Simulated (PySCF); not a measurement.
PySCF 2.14.0, BP86/def2-svp, df: Mo(NMe)(S)(F)(OH) (C[N]=[Mo]([OH])([F])=[S]), 10 atoms. The geometry is a generated start, not checked to be a minimum at this level.

```json
{
 "task": "energy",
 "method": "bp86",
 "basis": "def2-svp",
 "two_electron_scheme": "density fitting",
 "mol.max_memory": "3000 MB",
 "mf.max_cycle": "100",
 "mf.init_guess": "minao (default)",
 "mf.conv_tol": "1e-09 (default)",
 "mf.grids.level": "3 (default)",
 "effective_core_potentials": "those of the basis set, past Kr",
 "basis_functions": "125",
 "grid_points": "136920"
}
```

```xyz
10

Mo     0.0939     0.8436     0.9563
N     -0.1118    -0.0061    -0.5380
C     -0.0821    -0.8085    -1.6927
H      0.9488    -1.1302    -1.8908
H     -0.7132    -1.6957    -1.5743
H     -0.4381    -0.2412    -2.5575
S      2.2163     0.9411     1.3215
F     -0.3510     2.5693     0.5395
O     -0.6081     0.0340     2.3600
H     -0.9545    -0.5062     3.0760
```

Charge 0 and multiplicity 1 are set for this test and not shown to be the ground state.

With the defaults (mf.DIIS = CDIIS, mf.diis_space = 8, mf.diis = true, mf.damp = 0, mf.diis_start_cycle = 1, mf.level_shift = 0, newton = off, mf.diis_damp = 0) it converges in 16 Fock builds. One run each on 2 threads, 1 BLAS thread, with these changes:
- mf.diis_damp = 0.3
- newton = Hessian by the SCF's own integrals
- mf.level_shift = 1 Hartree
- mf.diis = false
- mf.DIIS = EDIIS
- mf.diis_space = 3
- mf.diis = false, mf.damp = 0.7, mf.diis_start_cycle = 999
- mf.diis_space = 20
- mf.level_shift = 0.1 Hartree

### Question
Which runs fail or end elsewhere than the default run?

### Answer
No convergence: mf.DIIS = EDIIS; mf.diis_space = 3; mf.diis = false; mf.diis = false, mf.damp = 0.7, mf.diis_start_cycle = 999 (the run ends without SCF convergence in 100 cycles). The rest reach the solution of the defaults.

```csv
setting,Fock builds,end
mf.diis_damp = 0.3,15,same solution
the defaults,16,same solution
mf.diis_space = 20,16,same solution
mf.level_shift = 0.1 Hartree,16,same solution
newton = Hessian by the SCF's own integrals,49,same solution
mf.level_shift = 1 Hartree,72,same solution
mf.DIIS = EDIIS,101,no convergence
mf.diis_space = 3,101,no convergence
mf.diis = false,101,no convergence
"mf.diis = false, mf.damp = 0.7, mf.diis_start_cycle = 999",101,no convergence
```

Under newton the count holds the products with the orbital Hessian.
